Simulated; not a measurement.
A structure of (BaO)6/(ScAs)6 rock salt (001) superlattice on BaO (ScAs held in this type, which need not be the stable form) off equilibrium:

```
CELL_PARAMETERS angstrom
      3.94120     0.00000     0.00000
      0.00000     3.94120     0.00000
      0.00000     0.00000    32.83426
ATOMIC_POSITIONS crystal
  Ba 0.00000 0.00000 0.00000
  O  0.50000 0.50000 0.00000
  Ba 0.50000 0.50000 0.08488
  O  0.00000 0.00000 0.08488
  Ba 0.00000 0.00000 0.16975
  O  0.50000 0.50000 0.16975
  Ba 0.50000 0.50000 0.25463
  O  0.00000 0.00000 0.25463
  Ba 0.00000 0.00000 0.33951
  O  0.50000 0.50000 0.33951
  Ba 0.50000 0.50000 0.42438
  O  0.00000 0.00000 0.42438
  Sc 0.00000 0.00000 0.50772
  As 0.50000 0.50000 0.50772
  Sc 0.50000 0.50000 0.58951
  As 0.00000 0.00000 0.58951
  Sc 0.00000 0.00000 0.67130
  As 0.50000 0.50000 0.67130
  Sc 0.50000 0.50000 0.75309
  As 0.00000 0.00000 0.75309
  Sc 0.00000 0.00000 0.83488
  As 0.50000 0.50000 0.83488
  Sc 0.50000 0.50000 0.91667
  As 0.00000 0.00000 0.91667
```

All values below come from PBE (plane waves to 420 eV, PAW). Spin–orbit coupling is left out. Its k-point mesh 9×9×1, Fermi–Dirac width 0.05 eV.

Q: What forces act on the atoms (eV/Å, in the order given), and what is the pressure?

A: 
| atom | Fx | Fy | Fz |
|---|---|---|---|
| Ba1 | 0.000 | 0.000 | 2.807 |
| O2 | 0.000 | 0.000 | -0.861 |
| Ba3 | 0.000 | 0.000 | -0.050 |
| O4 | 0.000 | 0.000 | 0.179 |
| Ba5 | 0.000 | 0.000 | -0.007 |
| O6 | 0.000 | 0.000 | -0.023 |
| Ba7 | 0.000 | 0.000 | 0.007 |
| O8 | 0.000 | 0.000 | 0.023 |
| Ba9 | 0.000 | 0.000 | 0.050 |
| O10 | 0.000 | 0.000 | -0.179 |
| Ba11 | 0.000 | 0.000 | -2.807 |
| O12 | 0.000 | 0.000 | 0.861 |
| Sc13 | 0.000 | 0.000 | -0.648 |
| As14 | 0.000 | 0.000 | 2.321 |
| Sc15 | 0.000 | 0.000 | 0.157 |
| As16 | 0.000 | 0.000 | -0.113 |
| Sc17 | 0.000 | 0.000 | -0.005 |
| As18 | 0.000 | 0.000 | 0.008 |
| Sc19 | 0.000 | 0.000 | 0.005 |
| As20 | 0.000 | 0.000 | -0.008 |
| Sc21 | 0.000 | 0.000 | -0.157 |
| As22 | 0.000 | 0.000 | 0.113 |
| Sc23 | 0.000 | 0.000 | 0.648 |
| As24 | 0.000 | 0.000 | -2.321 |

Pressure: 0.57 GPa.
